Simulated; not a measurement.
**(MgSe)6/(ZnTe)6 wurtzite (0001) superlattice on ZnTe (MgSe and ZnTe held in this type, which need not be the stable form)**

A (0001) superlattice of 6 layers of MgSe and 6 of ZnTe (both in the wurtzite type), in-plane lattice that of ZnTe; the cell holds Mg6Se6Zn6Te6 (MgSe and ZnTe held in this type, which need not be the stable form). Offsets are the edge of ZnTe less that of MgSe.

All values below come from PBE (plane waves to 420 eV, PAW). Scalar-relativistic, without spin–orbit coupling; with elements this heavy it can move edges by tenths of an eV. Its k-point mesh 6×6×1, Fermi–Dirac width 0.01 eV.

The period comes out as 41.84 Å, the in-plane lattice vector comes out as 4.360 Å and the strain of bulk MgSe held on this lattice, in plane and along the normal is +2.41 %, then -2.37 %. The PBE gap of the superlattice over the mesh and listed points off it is 0.85 eV, the slope of the mean potential energy in MgSe is +3.0 MV/cm × e and the slope of the mean potential energy in ZnTe comes out as -1.3 MV/cm × e. The valence offset, ZnTe less MgSe (PBE) comes out as +1.09 eV.

```yaml
crystal:
  lattice:
    - [4.35956, 0.00000, 0.00000]
    - [-2.17978, 3.77549, 0.00000]
    - [0.00000, 0.00000, 41.84350]
  atoms:
    - { symbol: Mg, position: [0.33333, 0.66667, 0.00197] }
    - { symbol: Se, position: [0.33333, 0.66667, 0.06402] }
    - { symbol: Mg, position: [0.66667, 0.33333, 0.08251] }
    - { symbol: Se, position: [0.66667, 0.33333, 0.14448] }
    - { symbol: Mg, position: [0.33333, 0.66667, 0.16291] }
    - { symbol: Se, position: [0.33333, 0.66667, 0.22489] }
    - { symbol: Mg, position: [0.66667, 0.33333, 0.24333] }
    - { symbol: Se, position: [0.66667, 0.33333, 0.30531] }
    - { symbol: Mg, position: [0.33333, 0.66667, 0.32376] }
    - { symbol: Se, position: [0.33333, 0.66667, 0.38575] }
    - { symbol: Mg, position: [0.66667, 0.33333, 0.40416] }
    - { symbol: Se, position: [0.66667, 0.33333, 0.46655] }
    - { symbol: Zn, position: [0.33333, 0.66667, 0.48310] }
    - { symbol: Te, position: [0.33333, 0.66667, 0.54738] }
    - { symbol: Zn, position: [0.66667, 0.33333, 0.56882] }
    - { symbol: Te, position: [0.66667, 0.33333, 0.63303] }
    - { symbol: Zn, position: [0.33333, 0.66667, 0.65458] }
    - { symbol: Te, position: [0.33333, 0.66667, 0.71875] }
    - { symbol: Zn, position: [0.66667, 0.33333, 0.74030] }
    - { symbol: Te, position: [0.66667, 0.33333, 0.80447] }
    - { symbol: Zn, position: [0.33333, 0.66667, 0.82600] }
    - { symbol: Te, position: [0.33333, 0.66667, 0.89017] }
    - { symbol: Zn, position: [0.66667, 0.33333, 0.91156] }
    - { symbol: Te, position: [0.66667, 0.33333, 0.97560] }
```
